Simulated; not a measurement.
Start of a relaxation of (GaAs)4/(ZnSe)4 wurtzite (10-10) superlattice on GaAs (GaAs and ZnSe held in this type, which need not be the stable form):

```yaml
crystal:
  lattice:
    - [4.05029, 0.00000, 0.00000]
    - [0.00000, 6.67414, 0.00000]
    - [0.00000, 0.00000, 28.02860]
  atoms:
    - { symbol: Ga, position: [0.00000, 0.00000, 0.00000] }
    - { symbol: As, position: [0.00000, 0.37600, 0.00000] }
    - { symbol: Ga, position: [0.50000, 0.50000, 0.04170] }
    - { symbol: As, position: [0.50000, 0.87600, 0.04170] }
    - { symbol: Ga, position: [0.50000, 0.00000, 0.12510] }
    - { symbol: As, position: [0.50000, 0.37600, 0.12510] }
    - { symbol: Ga, position: [0.00000, 0.50000, 0.16680] }
    - { symbol: As, position: [0.00000, 0.87600, 0.16680] }
    - { symbol: Ga, position: [0.00000, 0.00000, 0.25020] }
    - { symbol: As, position: [0.00000, 0.37600, 0.25020] }
    - { symbol: Ga, position: [0.50000, 0.50000, 0.29190] }
    - { symbol: As, position: [0.50000, 0.87600, 0.29190] }
    - { symbol: Ga, position: [0.50000, 0.00000, 0.37530] }
    - { symbol: As, position: [0.50000, 0.37600, 0.37530] }
    - { symbol: Ga, position: [0.00000, 0.50000, 0.41700] }
    - { symbol: As, position: [0.00000, 0.87600, 0.41700] }
    - { symbol: Zn, position: [0.00000, 0.00000, 0.50033] }
    - { symbol: Se, position: [0.00000, 0.37600, 0.50033] }
    - { symbol: Zn, position: [0.50000, 0.50000, 0.54196] }
    - { symbol: Se, position: [0.50000, 0.87600, 0.54196] }
    - { symbol: Zn, position: [0.50000, 0.00000, 0.62523] }
    - { symbol: Se, position: [0.50000, 0.37600, 0.62523] }
    - { symbol: Zn, position: [0.00000, 0.50000, 0.66686] }
    - { symbol: Se, position: [0.00000, 0.87600, 0.66686] }
    - { symbol: Zn, position: [0.00000, 0.00000, 0.75013] }
    - { symbol: Se, position: [0.00000, 0.37600, 0.75013] }
    - { symbol: Zn, position: [0.50000, 0.50000, 0.79177] }
    - { symbol: Se, position: [0.50000, 0.87600, 0.79177] }
    - { symbol: Zn, position: [0.50000, 0.00000, 0.87503] }
    - { symbol: Se, position: [0.50000, 0.37600, 0.87503] }
    - { symbol: Zn, position: [0.00000, 0.50000, 0.91667] }
    - { symbol: Se, position: [0.00000, 0.87600, 0.91667] }
```

Level of theory: PBE (plane waves to 420 eV, PAW). No spin–orbit coupling. Its k-point mesh 8×5×1, Fermi–Dirac width 0.01 eV.

Held fixed: cell quantities a, b, angles; free forces relaxed under 0.02 eV/Å.

### Question
What does it relax into, and how much energy is released?

### Answer
The energy falls by 0.101 eV, and the end has space group Pmc2_1, which the start had and the run cannot lower.

```yaml
crystal:
  lattice:
    - [4.05029, 0.00000, 0.00000]
    - [0.00000, 6.67414, 0.00000]
    - [0.00000, 0.00000, 28.05852]
  atoms:
    - { symbol: Ga, position: [0.00000, 0.00353, 0.00223] }
    - { symbol: As, position: [0.00000, 0.37329, 0.99989] }
    - { symbol: Ga, position: [0.50000, 0.48902, 0.04239] }
    - { symbol: As, position: [0.50000, 0.86494, 0.04119] }
    - { symbol: Ga, position: [0.50000, 0.99368, 0.12466] }
    - { symbol: As, position: [0.50000, 0.36753, 0.12593] }
    - { symbol: Ga, position: [0.00000, 0.49296, 0.16744] }
    - { symbol: As, position: [0.00000, 0.86714, 0.16622] }
    - { symbol: Ga, position: [0.00000, 0.99296, 0.24956] }
    - { symbol: As, position: [0.00000, 0.36714, 0.25078] }
    - { symbol: Ga, position: [0.50000, 0.49368, 0.29234] }
    - { symbol: As, position: [0.50000, 0.86753, 0.29106] }
    - { symbol: Ga, position: [0.50000, 0.98902, 0.37461] }
    - { symbol: As, position: [0.50000, 0.36494, 0.37580] }
    - { symbol: Ga, position: [0.00000, 0.50353, 0.41477] }
    - { symbol: As, position: [0.00000, 0.87329, 0.41711] }
    - { symbol: Zn, position: [0.00000, 0.99926, 0.49899] }
    - { symbol: Se, position: [0.00000, 0.37913, 0.49986] }
    - { symbol: Zn, position: [0.50000, 0.51207, 0.54151] }
    - { symbol: Se, position: [0.50000, 0.88355, 0.54284] }
    - { symbol: Zn, position: [0.50000, 0.00823, 0.62590] }
    - { symbol: Se, position: [0.50000, 0.38227, 0.62453] }
    - { symbol: Zn, position: [0.00000, 0.50893, 0.66625] }
    - { symbol: Se, position: [0.00000, 0.88246, 0.66752] }
    - { symbol: Zn, position: [0.00000, 0.00893, 0.75075] }
    - { symbol: Se, position: [0.00000, 0.38246, 0.74947] }
    - { symbol: Zn, position: [0.50000, 0.50823, 0.79110] }
    - { symbol: Se, position: [0.50000, 0.88227, 0.79247] }
    - { symbol: Zn, position: [0.50000, 0.01207, 0.87549] }
    - { symbol: Se, position: [0.50000, 0.38355, 0.87416] }
    - { symbol: Zn, position: [0.00000, 0.49926, 0.91800] }
    - { symbol: Se, position: [0.00000, 0.87913, 0.91713] }
```
